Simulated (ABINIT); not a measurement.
Band structure of Cs (Fm-3m, 1 atom in the cell).

```yaml
crystal:
  lattice:
    - [0.00000, 3.94834, 3.94834]
    - [3.94834, 0.00000, 3.94834]
    - [3.94834, 3.94834, 0.00000]
  atoms:
    - { symbol: Cs, position: [0.00000, 0.00000, 0.00000] }
```

Method of the run: PBE, norm-conserving pseudopotentials (PseudoDojo nc-sr-05 PBE standard) (plane waves; ABINIT).

Settings: pseudos = [Cs.upf]; ecut = 680 eV; ixc = 11; occopt = 7; tsmear = 0.00999582 Ha; ngkpt = 10 10 10; nshiftk = 1; shiftk = 0 0 0; potentials = PseudoDojo nc-sr-05 PBE standard; kptopt = 1; nstep = 100; tolvrs1 = 1e-12; ndtset = 2.

The starting cell comes from a database of computed structures (which also holds hypothetical and non-ambient phases and stackings), without a prior relaxation at this level.

Levels in eV from the Fermi level, bands 1 to 8:
```
point       1       2       3       4      5     6     7     8
-----  ------  ------  ------  ------  -----  ----  ----  ----
Γ      -23.89  -10.64  -10.64  -10.64  -1.60  2.42  2.42  2.42
X      -23.88  -10.74  -10.68  -10.68   0.32  1.09  1.34  3.80
W      -23.88  -10.71  -10.71  -10.68   0.79  1.19  1.19  1.98
K      -23.88  -10.72  -10.70  -10.67   0.67  0.93  1.27  2.92
L      -23.88  -10.75  -10.65  -10.65   0.00  0.71  2.29  2.29
U      -23.88  -10.72  -10.70  -10.67   0.67  0.93  1.27  2.92
```

Bands cross the Fermi level along this path, so the cell is metallic at this level.
